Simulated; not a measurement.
# Step by step: formation energy of the neutral V_Ni in NiSi2 (Fm-3m)

This concerns the formation energy of the neutral V_Ni in NiSi2 (Fm-3m). Reaction: 32 NiSi2 (Fm-3m) → cell A + Ni (fcc).

A: a supercell of 96 sites of NiSi2 (Fm-3m) with one empty Ni site amid 8 Si; spin state with PBE: no moments.

Ni (fcc, Fm-3m), 1 atom in the cell; spin state with PBE: net moment 0.6 μB a cell.

Method: PAW, neutral cells at 0 K with nuclei at rest, on structures from PBE. The program runs with its default PAW set. Larger cells are relaxed from a start prepared with the learned potential CHGNet till forces fall under 0.03 eV/Å, which some starts already meet. A dispersion term (D3(BJ), or D4 for r2SCAN) was computed beside these levels and is taken off wherever the name lacks it. Space groups of crystals are read within 0.01 Å. Spin states are those reached from the starting moments, not proven ground states. Mesh and cell size may move defect energies by 0.1 eV or more. The value holds for the reservoirs listed; other chemical potentials shift it. Cell A has symmetry Pm-3m within 0.02 Å and got no random move, so less symmetric positions, which may lie lower, weren't tried.

Total energies of the cells in eV, at zero smearing width. They compare only within one column; the weights balance every element.

```
cell           atoms  weight            PBE
-------------  -----  ------  -------------
A: NiSi2:V_Ni     95      +1  -221755.40622
Ni (fcc)           1      +1    -5839.72159
NiSi2 (Fm-3m)     96      −1  -227597.46400
```

PBE: (-221755.40622) + (-5839.72159) − (-227597.46400) = 2.336 eV.

What follows from the PBE value: The value above is the Ni-rich limit, with Ni (fcc) as reservoir. The host forms with -0.35 eV/atom at this level, so before it gives way to its other element Δμ(Ni) can go down to -0.35 × 3 = -1.05 eV (other compounds may narrow the range). The defect releases 1 Ni, so the Ni-poor limit is 2.34 + 1 × (-1.05) = 1.29 eV.

With the reservoirs of the reaction as written, and without entropy terms or charged states, the share of sites that hold the defect in equilibrium is exp(−2.34 eV/k_BT) = 1.6×10^-12 at 1000 K.
